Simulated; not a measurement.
Consider a periodic stack without vacuum, hcp Ti (1 0 0) on germanium (0 0 1) (film strained to the substrate, faces as cut): substrate slab Ge60, film Ti48, surface cells [[0, -1], [5, 1]] and [[2, 0], [3, 3]], film strained by -2.0 and +3.2 %, faces Ge/Ge and Ti/Ti as cut (like faces can put a slab off its formula). Its start:

```
Ti4Ge5
1.0
    5.76000     0.00000    -0.00664
    8.64000    14.40000    -0.02590
    2.11788     0.69666    25.52563
Ge Ti
60 48
Cartesian
 14.52164  13.01682   0.83107
  2.76190   0.70813   1.93497
  5.76392   5.31772   2.37219
  9.22568   9.81104   1.62829
 11.27507  11.80258   1.87081
  1.40518   2.58203   0.74335
  4.81792   3.72367   0.34129
  7.64004   7.81804   0.45231
 10.99390   8.77062  -0.06444
 12.27119  13.05722  -0.35440
 11.79795  14.70158   4.60679
  5.91113   3.20017   4.12445
  8.65877   5.70037   4.31856
  5.83135   8.62085   4.16939
  8.60772  11.58333   4.65012
  5.12260   1.00782   2.96503
  8.56400   4.47816   2.01130
  9.92083   7.38463   2.75189
  7.18303  10.35648   2.95217
  9.84908  13.38697   3.43296
 14.61292  14.58303   7.31731
  3.05384   3.00911   7.35314
  5.86989   5.81180   7.19409
  8.77379   8.61445   7.15288
 11.57446  11.54081   7.30658
  1.52564   1.78381   5.86327
  4.43943   4.34330   5.77183
  7.26205   7.22694   5.68672
 10.22906  10.05829   5.74839
 13.03571  13.09549   6.08150
 11.71046  14.47988  10.21620
  5.91192   3.00257  10.25861
  8.76115   5.89404  10.05900
 11.70982   8.79218  10.08082
  8.90391  11.46650  10.10564
  4.49742   1.55032   8.80958
  7.28236   4.41283   8.71606
 10.26434   7.29496   8.65363
  7.40586  10.12906   8.61220
 10.24085  13.07459   8.75313
 14.77776  14.21899  12.90289
  2.90309   3.26648  13.00018
  5.68680   6.52650  12.75633
 10.19422   8.64829  13.77915
 12.33221  11.27900  13.23660
  7.41649   1.56174  11.67573
  4.46205   4.57926  11.57472
  7.63224   7.61220  11.51199
 10.38079  10.19692  11.77131
 13.16950  12.87560  11.45506
 10.82389  15.14931  15.83260
  5.81128   2.21466  15.29194
  7.83587   5.75776  16.42936
 11.13805   9.99201  15.95715
  8.17643  10.96919  15.55644
  4.10671   0.57912  14.32470
  6.74132   4.76568  14.17898
  9.88503   5.83081  15.08664
  7.60051   8.79275  13.88643
  9.94133  12.07802  13.86855
  5.64552   4.36323  16.64115
  2.87331   3.32164  15.52552
  8.91059   8.36496  16.11503
  6.03994   7.42669  15.56126
 11.81953  12.69392  15.52186
  8.77440  13.62491  15.77480
  4.12834   6.38883  17.99486
  6.85040   6.64609  18.55808
  6.90183  11.31559  17.84200
  9.75136  11.33604  17.69066
  1.02689   1.90276  17.84038
  4.13718   1.58812  17.36009
  5.30492   3.91925  19.20446
  8.33043   4.09288  18.51428
  8.28446   8.97792  18.81295
 11.09301   8.82298  18.36332
 11.04405  13.71054  18.13122
 13.94992  13.70360  18.45965
  8.41238   6.16860  20.75509
  5.47293   6.20563  20.74478
 11.31249  10.86693  20.19251
  8.45772  11.25715  20.30079
  5.37964   1.41206  20.30421
  2.60716   1.63860  19.91930
  9.74038   3.78692  21.49541
  6.87451   3.69323  21.41366
 12.60084   8.47678  21.12181
  9.76491   8.69440  21.15294
 15.54671  13.63096  20.84267
 12.35093  13.34949  20.61399
  7.05518   5.84348  23.35579
 10.08654   6.11741  23.09279
 10.18916  11.07081  22.67619
 13.07994  10.59054  22.80426
  6.24918   1.29428  23.08828
  9.15805   1.24997  22.34989
  8.23183   3.37029  23.80403
  5.17930   3.67926  24.13552
 11.23880   8.71710  23.72536
  8.46580   8.16363  23.58511
 13.64540  13.13074  22.80395
 10.77583  13.55407  23.57745
  6.20700   6.95069  25.85281
  9.12554   5.93605  25.59105
  9.40817  11.20098  25.43017
 12.32015  11.92928  25.12702
  3.84872   0.99460  25.01825
  6.90980   1.71011  25.86459
```

The start was prepared with a machine-learned potential, and the result is one local minimum, with the in-plane cell held and forces under 0.04 eV/Å; the film can end far from its bulk form.

These are PBE (plane waves to 420 eV, PAW) values and carry that method's errors. No spin–orbit coupling; the runs are not spin-polarised; PBE gaps are too small against experiment. Its k-point mesh 5×2×1, Fermi–Dirac width 0.05 eV.

Q: Predict the relaxed interface.

A: interface area: 82.9 Å²
period: 26.44 Å
gaps between the outermost planes at the two interfaces: -2.17 and -1.77 Å
Ge–Ti contacts across the interfaces within 1.22 times the sum of covalent radii: 104, mean 2.76 Å
